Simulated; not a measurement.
Consider the following.

```xyz
4
Lattice="3.5545 0.0000 0.0000 -1.7773 3.0783 0.0000 0.0000 0.0000 5.7442" Properties=species:S:1:pos:R:3 pbc="T T T"
In     1.7773     1.0261     2.8756
In     0.0000     2.0522     0.0035
N      1.7773     1.0261     5.0514
N      0.0000     2.0522     2.1793
```

Computed with PBEsol, rigid bands (plane waves, PAW, scalar-relativistic). Condition of this run: hydrostatic pressure -2 GPa (the target of the relaxation). How the cell was made: cell and atoms relaxed with PBEsol, then loaded as said.

**Question.** Is this a good metal at this level?

**Answer.** No. No gap shows, but r2SCAN opens one on the same cell, so the missing gap may be the functional's error (that test had no spin-orbit coupling). N(E_F) = 0.0085 states/eV a cell at 300 K and the Drude plasma energy along the best axis is 0.21 eV, far under that of a simple or noble metal.

Spin-orbit coupling is left out; it can open or close a small gap.
